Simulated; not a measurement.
Start from PbI2 in the CdI2 type structure (space group P-3m1, No. 164; a = 4.560 Å, c = 7.054 Å).

Method: Kohn–Sham DFT with the r2SCAN+rVV10 functional, run with PAW and 500 eV plane waves, scalar-relativistic without spin-orbit coupling.

Before the change:

| Property | Value |
|---|---|
| In-plane lattice parameter a | 4.560 Å |
| Shortest interatomic distance | 3.236 Å |

One thing is altered: a free-standing slab of 3 layers (9 atoms, 3 a layer) is cut normal to the stacking axis, with 15 Å of vacuum and the in-plane cell relaxed.

Problem. Predict the new excess energy per area of both faces, thickness between the outermost nuclei, in-plane lattice parameter a and shortest interatomic distance.

Solution. The excess energy per area of both faces (slab less bulk energy over the cell's area: twice a surface energy) is 0.19 J/m²; the thickness between the outermost nuclei amounts to 17.87 Å; the in-plane lattice parameter a stays 4.560 Å; the shortest interatomic distance stays 3.236 Å.

The excess energy carries the mismatch between the slab's and the bulk's meshes. Stability against distortions was not tested.
